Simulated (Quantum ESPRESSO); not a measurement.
## Short convergence ladders for BaGaGeH (P3m1, 4 atoms in the cell)

```yaml
crystal:
  lattice:
    - [4.39993, 0.00000, 0.00000]
    - [-2.19997, 3.81045, 0.00000]
    - [0.00000, 0.00000, 5.29591]
  atoms:
    - { symbol: Ba, position: [0.33333, 0.66667, 0.00946] }
    - { symbol: Ga, position: [0.00000, 0.00000, 0.55053] }
    - { symbol: Ge, position: [0.66667, 0.33333, 0.44636] }
    - { symbol: H, position: [0.00000, 0.00000, 0.88298] }
```

Base method: PBEsol, GBRV 1.5 ultrasoft (PBESOL) pseudopotentials (plane waves; Quantum ESPRESSO).

Base settings: ecutwfc = 50 Ry; ecutrho = 250 Ry; occupations = smearing; smearing = gaussian; degauss = 0.0099958 Ry; K_POINTS = automatic 3 3 2 0 0 0; conv_thr = 1e-10 Ry; mixing_beta = 0.3.

The count of work is k-points × plane waves × bands × iterations; it is no time. Core times come from one kind of shared machine, to one figure; runs under 30 s give none.

**The cutoff for other potential files**

Level: DFT, PBEsol, plane waves, SSSP 1.1.2 precision (PBE) pseudopotentials.

In this ladder: pseudopotentials = {Ba: Ba.pbe-spn-kjpaw_psl.1.0.0.UPF, Ga: Ga.pbe-dn-kjpaw_psl.1.0.0.UPF, Ge: ge_pbe_v1.4.uspp.F.UPF, H: H_ONCV_PBE-1.0.oncvpsp.upf}; input_dft = pbesol. Moved along: ecutrho.

The second cell is the first with its lattice scaled by 0.98.

The mesh stays at the base's, so the ladder's end is converged at best in this setting alone.

Only quantities that move along the ladder and can be compared are tabulated.

```tsv
ecutwfc	free energy less the last step's (meV/atom)	energy of the compressed cell less the first (meV/atom)	pressure (GPa)	largest difference of a force vector from the last step's (eV/Å)	count of work / last	core time / last (rough)
38 Ry	62.74	-4.85	-3.38	0.210	0.21	0.2
59 Ry	6.58	-11.83	-2.58	0.008	0.56	0.4
85 Ry	1.86	-12.24	-2.54	0.001	1.00	0.5
102 Ry	0.00	-12.28	-2.56	0.000	1.0	1
```

Coarsest ecutwfc that holds the energy of the compressed cell less the first within 0.2 meV/atom of the last step, with all finer ones: 85 Ry; the step before is off by 0.45 meV/atom.

Coarsest ecutwfc that holds the free energy within 5 meV/atom of the last step, with all finer ones: 85 Ry; the step before is off by 6.6 meV/atom.

Coarsest ecutwfc that holds the forces within 0.01 eV/Å of the last step, with all finer ones: 59 Ry, at about 0.4 of the last step's time; the step before is off by 0.21 eV/Å.

**The density cutoff**

The second cell is the first with its lattice scaled by 0.98.

The mesh stays at the base's, so the ladder's end is converged at best in this setting alone.

Only quantities that move along the ladder and can be compared are tabulated.

| ecutrho | free energy less the last step's (meV/atom) | energy of the compressed cell less the first (meV/atom) | pressure (GPa) | largest difference of a force vector from the last step's (eV/Å) |
|---|---|---|---|---|
| 100 Ry | -46.33 | -1.50 | 1.35 | 0.296 |
| 200 Ry | 0.03 | -12.64 | -2.62 | 0.000 |
| 250 Ry | 0.02 | -12.64 | -2.62 | 0.000 |
| 800 Ry | 0.00 | -12.64 | -2.62 | 0.000 |

Coarsest ecutrho that holds the forces within 0.02 eV/Å of the last step, with all finer ones: 200 Ry; the step before is off by 0.30 eV/Å.

Coarsest ecutrho that holds the free energy within 5 meV/atom of the last step, with all finer ones: 200 Ry; the step before is off by 46 meV/atom.

Coarsest ecutrho that holds the pressure within 1 GPa of the last step, with all finer ones: 200 Ry; the step before is off by 4.0 GPa.

On the base run: the starting cell comes from a database of computed structures (which also holds hypothetical and non-ambient phases and stackings), without a prior relaxation at this level. Its lattice was rescaled by up to half a per cent. One atom was moved a little off its site on purpose. Without a gap this mesh is coarse (it stands for a supercell whose shortest vector is 11 Å).
